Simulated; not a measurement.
The reference is NbN (space group P6_3/mmc, No. 194; a = 2.963 Å, c = 11.155 Å). Axes: x lies along a and z along c of the hexagonal cell.

Computed with Kohn–Sham DFT with the PBEsol functional, run with PAW and 420 eV plane waves, no spin-orbit coupling.

For the base:

```
Item                             Result
-----------------------------  --------
Pressure                        0.0 GPa
Band gap                           zero
Shortest interatomic distance  218.5 pm
```

Now apply this change: the cell is compressed by 5.48 % along y with no lateral relaxation, atoms relaxed at fixed cell.

Question: Estimate the effect on the pressure, energy relative to the base, band gap, largest internal atomic displacement and shortest interatomic distance.

Answer: The pressure (mean of the normal stresses, compression positive) goes from zero to 20.1 GPa; the energy rises by 51 meV/atom; the band gap stays zero; the largest internal atomic displacement amounts to 0.082 Å; the shortest interatomic distance decreases by 3.8 pm (218.5 pm → 214.7 pm).

Without a gap, meshes like the base's 18×18×5 leave anisotropic stresses uncertain by several tenths of a GPa, and small strain energies with them. The cells carry an imposed strain or load. Stability against distortions was not tested. The final runs are not spin-polarised.
